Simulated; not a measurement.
Consider a periodic stack without vacuum, fcc Pd (1 1 0) on wurtzite AlN (0 0 1) (film strained to the substrate, started from cuts of the bulks and a machine-learned relaxation; slabs Al30N30 and Pd32, which can lie off the formulas): substrate slab Al30N30, film Pd32, surface cells [[-1, 2], [-2, -1]] and [[2, 1], [0, 2]], film strained by -2.8 and -0.8 %, outermost planes N/Al and Pd/Pd as cut, which need not be the usual terminations and can put a slab off its formula. Its start:

```yaml
crystal:
  lattice:
    - [8.28187, 0.00000, 0.00455]
    - [1.77469, 5.12308, 0.00910]
    - [-0.13275, -1.57858, 27.27505]
  atoms:
    - { symbol: Al, position: [0.39305, 0.50237, 0.05512] }
    - { symbol: Al, position: [0.79730, 0.29645, 0.05556] }
    - { symbol: Al, position: [0.20137, 0.09816, 0.05517] }
    - { symbol: Al, position: [0.60067, 0.90109, 0.05882] }
    - { symbol: Al, position: [0.99358, 0.70454, 0.05887] }
    - { symbol: Al, position: [0.59228, 0.59030, 0.14868] }
    - { symbol: Al, position: [0.99284, 0.39011, 0.14881] }
    - { symbol: Al, position: [0.39134, 0.19354, 0.14894] }
    - { symbol: Al, position: [0.79260, 0.99323, 0.14862] }
    - { symbol: Al, position: [0.19368, 0.79239, 0.14909] }
    - { symbol: N, position: [0.39268, 0.51908, 0.12734] }
    - { symbol: N, position: [0.79369, 0.32072, 0.12811] }
    - { symbol: N, position: [0.19436, 0.11804, 0.12738] }
    - { symbol: N, position: [0.59219, 0.92025, 0.12973] }
    - { symbol: N, position: [0.99493, 0.71878, 0.12980] }
    - { symbol: N, position: [0.59609, 0.56523, 0.03936] }
    - { symbol: N, position: [0.00003, 0.36328, 0.03934] }
    - { symbol: N, position: [0.40398, 0.16006, 0.03620] }
    - { symbol: N, position: [0.79805, 0.96237, 0.04140] }
    - { symbol: N, position: [0.19235, 0.76593, 0.03618] }
    - { symbol: Al, position: [0.38817, 0.54913, 0.24067] }
    - { symbol: Al, position: [0.78794, 0.34887, 0.24037] }
    - { symbol: Al, position: [0.18808, 0.14960, 0.24074] }
    - { symbol: Al, position: [0.58793, 0.94909, 0.24000] }
    - { symbol: Al, position: [0.98785, 0.74923, 0.24016] }
    - { symbol: Al, position: [0.58352, 0.64098, 0.33132] }
    - { symbol: Al, position: [0.98335, 0.44045, 0.33145] }
    - { symbol: Al, position: [0.38383, 0.23967, 0.33180] }
    - { symbol: Al, position: [0.78312, 0.03992, 0.33156] }
    - { symbol: Al, position: [0.18321, 0.84019, 0.33149] }
    - { symbol: N, position: [0.38442, 0.56729, 0.31129] }
    - { symbol: N, position: [0.78443, 0.36738, 0.31111] }
    - { symbol: N, position: [0.18468, 0.16770, 0.31131] }
    - { symbol: N, position: [0.58429, 0.96794, 0.31081] }
    - { symbol: N, position: [0.98429, 0.76773, 0.31097] }
    - { symbol: N, position: [0.58863, 0.60919, 0.21965] }
    - { symbol: N, position: [0.98946, 0.40893, 0.21979] }
    - { symbol: N, position: [0.38819, 0.21098, 0.21970] }
    - { symbol: N, position: [0.78905, 0.01005, 0.21974] }
    - { symbol: N, position: [0.18977, 0.81027, 0.21991] }
    - { symbol: Al, position: [0.37979, 0.60033, 0.42260] }
    - { symbol: Al, position: [0.77796, 0.40102, 0.42253] }
    - { symbol: Al, position: [0.17770, 0.20025, 0.42311] }
    - { symbol: Al, position: [0.57891, 0.99867, 0.42395] }
    - { symbol: Al, position: [0.97979, 0.79918, 0.42312] }
    - { symbol: Al, position: [0.57433, 0.69538, 0.52084] }
    - { symbol: Al, position: [0.96784, 0.49896, 0.51740] }
    - { symbol: Al, position: [0.37132, 0.29552, 0.51561] }
    - { symbol: Al, position: [0.77720, 0.09257, 0.51559] }
    - { symbol: Al, position: [0.18028, 0.89281, 0.51740] }
    - { symbol: N, position: [0.37786, 0.61880, 0.49242] }
    - { symbol: N, position: [0.77298, 0.42124, 0.49237] }
    - { symbol: N, position: [0.17075, 0.22348, 0.49357] }
    - { symbol: N, position: [0.57528, 0.01920, 0.49482] }
    - { symbol: N, position: [0.97994, 0.81876, 0.49356] }
    - { symbol: N, position: [0.57988, 0.66169, 0.40174] }
    - { symbol: N, position: [0.97962, 0.46077, 0.40206] }
    - { symbol: N, position: [0.38017, 0.25938, 0.40261] }
    - { symbol: N, position: [0.77961, 0.05952, 0.40242] }
    - { symbol: N, position: [0.18012, 0.86044, 0.40211] }
    - { symbol: Pd, position: [0.06736, 0.28379, 0.64981] }
    - { symbol: Pd, position: [0.06742, 0.78375, 0.64967] }
    - { symbol: Pd, position: [0.56740, 0.53468, 0.65364] }
    - { symbol: Pd, position: [0.56743, 0.03440, 0.65379] }
    - { symbol: Pd, position: [0.32370, 0.39162, 0.60156] }
    - { symbol: Pd, position: [0.33046, 0.88613, 0.59602] }
    - { symbol: Pd, position: [0.80992, 0.64673, 0.59605] }
    - { symbol: Pd, position: [0.81605, 0.14587, 0.60153] }
    - { symbol: Pd, position: [0.06246, 0.81049, 0.75686] }
    - { symbol: Pd, position: [0.06292, 0.31021, 0.75714] }
    - { symbol: Pd, position: [0.56167, 0.05970, 0.75666] }
    - { symbol: Pd, position: [0.56151, 0.56142, 0.75694] }
    - { symbol: Pd, position: [0.31079, 0.92536, 0.70291] }
    - { symbol: Pd, position: [0.31155, 0.42566, 0.70554] }
    - { symbol: Pd, position: [0.81785, 0.17293, 0.70567] }
    - { symbol: Pd, position: [0.81900, 0.67144, 0.70301] }
    - { symbol: Pd, position: [0.05184, 0.33000, 0.86325] }
    - { symbol: Pd, position: [0.05339, 0.82954, 0.86258] }
    - { symbol: Pd, position: [0.56196, 0.57518, 0.86335] }
    - { symbol: Pd, position: [0.56024, 0.07588, 0.86254] }
    - { symbol: Pd, position: [0.31022, 0.44566, 0.81017] }
    - { symbol: Pd, position: [0.30949, 0.94582, 0.80940] }
    - { symbol: Pd, position: [0.80943, 0.69422, 0.80892] }
    - { symbol: Pd, position: [0.80902, 0.19458, 0.81001] }
    - { symbol: Pd, position: [0.06657, 0.84495, 0.96901] }
    - { symbol: Pd, position: [0.05464, 0.34983, 0.96627] }
    - { symbol: Pd, position: [0.53642, 0.10977, 0.96898] }
    - { symbol: Pd, position: [0.54873, 0.60273, 0.96629] }
    - { symbol: Pd, position: [0.30527, 0.96151, 0.91199] }
    - { symbol: Pd, position: [0.30332, 0.46261, 0.91230] }
    - { symbol: Pd, position: [0.80413, 0.20786, 0.91710] }
    - { symbol: Pd, position: [0.80419, 0.71716, 0.91597] }
```

The start was prepared with a machine-learned potential, and the result is one local minimum, with the in-plane cell held and forces under 0.04 eV/Å; the film can end far from its bulk form.

Calculation: PBE (plane waves to 420 eV, PAW). No spin–orbit coupling; the runs are not spin-polarised; PBE gaps are too small against experiment. Its k-point mesh 4×5×1, Fermi–Dirac width 0.05 eV.

Problem. Predict the relaxed interface.

Solution. 
```
Quantity                                                                                    Value
--------------------------------------------------------------------------------  ---------------
interface area                                                                            42.4 Å²
period                                                                                    26.93 Å
heights between the nearest atoms of the two slabs at the two interfaces          1.88 and 1.75 Å
Al–Pd contacts across the interfaces within 1.22 times the sum of covalent radii  19, mean 2.82 Å
N–Pd contacts across the interfaces within 1.22 times the sum of covalent radii    5, mean 2.17 Å
```
